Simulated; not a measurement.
zinc blende GaP, (001) cell, strained to Si +2.0% (held in plane at the lattice of Si strained by +2 %): strain +1.36 and +1.36 % in plane, -1.16 % along the normal after relaxing.

```xyz
4
Lattice="3.9464 0.0000 0.0000 0.0000 3.9464 0.0000 0.0000 0.0000 5.4423" Properties=species:S:1:pos:R:3 pbc="T T T"
Ga     0.0000     0.0000     0.0000
P      1.9732     0.0000     1.3606
Ga     1.9732     1.9732     2.7211
P      0.0000     1.9732     4.0817
```

Values marked by level come from PBE (plane waves to 420 eV, PAW); r2SCAN (plane waves to 500 eV, PAW); PBE with spin-orbit coupling (plane waves to 420 eV, PAW); HSE06 (plane waves to 420 eV, PAW); HSE06 with spin-orbit coupling (plane waves to 420 eV, PAW). Geometries and values that name no level are of the first. Values not marked SOC have no spin–orbit coupling; PBE gaps are too small against experiment. Its k-point mesh 8×8×6, Fermi–Dirac width 0.01 eV. HSE06 ran on meshes of its own (5×5×4, 4×4×3); its edges and gaps are taken over the mesh and over extra points off it, mostly where PBE has its edges.

All levels ran on one geometry.

```csv
level,mesh,gap (eV),valence edge over the mean potential (eV),conduction edge (eV)
PBE,8×8×6,1.36,3.31,4.67
r2SCAN,8×8×6,1.67,3.13,4.80
HSE06,5×5×4,___,___,___
PBE+SOC,8×8×6,1.35,3.32,4.67
HSE06+SOC,4×4×3,___,___,___
```

Problem. Complete the blanks.

Solution. 
- HSE06, gap (eV): 2.15
- HSE06, valence edge over the mean potential (eV): 2.89
- HSE06, conduction edge (eV): 5.04
- HSE06+SOC, gap (eV): 2.17
- HSE06+SOC, valence edge over the mean potential (eV): 2.91
- HSE06+SOC, conduction edge (eV): 5.08
